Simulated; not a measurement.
Start from C in the diamond structure (space group Fd-3m, No. 227; a = 3.5716 Å). Axes: x, y, z lie along the cube axes.

Method: PBE (PAW; 420 eV plane waves; spin-orbit coupling left out).

Strains are applied to the cell and any free atomic positions relax.

One change was made to it. Results:

```tsv
quantity	base	after
valence-band top at Γ (three highest levels, from the VBM)	0.00, 0.00, 0.00 eV	0.00, 0.00, -0.08 eV
band gap	4.13 eV	4.06 eV
smallest direct gap	5.58 eV	5.52 eV
```

**Question.** What was done to the base?
(A) uniaxial strain ε_zz = +1.50 %
(B) uniaxial strain ε_zz = +0.50 %
(C) uniaxial strain ε_zz = −0.50 %
(D) uniaxial strain ε_zz = +2.50 %

**Answer.** B, uniaxial strain ε_zz = +0.50 %. For comparison, the band gap in the other runs: uniaxial strain ε_zz = −0.50 % gives 4.01 eV; uniaxial strain ε_zz = +2.50 % gives 3.77 eV; uniaxial strain ε_zz = +1.50 % gives 3.91 eV.

No phonon test of stability was made.
